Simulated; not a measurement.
## Band offsets of AlAs against GaP

Offsets in eV, AlAs less GaP, by the potential line-up in superlattices of n layers of GaP and m of AlAs; lattices are PBE's; HSE06 edges stand on the PBE line-up; where a layer carries a field, the mean of both interfaces. Materials are held in the type named, stable or not.

Methods: PBE (plane waves to 420 eV, PAW); HSE06 (plane waves to 420 eV, PAW). Geometries and values that name no level are of the first. No spin–orbit coupling; PBE gaps are too small against experiment. HSE06 ran on meshes of its own (6×6×3, 5×3×3, 3×3×5); its edges and gaps are taken over the mesh and over extra points off it, mostly where PBE has its edges.

```tsv
type and plane	in-plane lattice	n/m	interfaces	ΔEv PBE	ΔEc PBE	ΔEv HSE06	ΔEc HSE06
(1) wurtzite (0001)	AlAs	6/6	plain	0.00	–	0.00	+1.12
(2) wurtzite (0001)	GaP	6/6	plain	+0.22	–	+0.22	+0.15
(3) wurtzite (10-10)	AlAs	4/4	plain	-0.20	–	-0.22	+0.48
(4) wurtzite (10-10)	GaP	4/4	plain	+0.14	–	+0.13	-0.09
(5) wurtzite (11-20)	AlAs	7/7	plain	-0.21	–	-0.23	+0.51
(6) wurtzite (11-20)	GaP	7/7	plain	+0.08	–	+0.08	-0.36
```
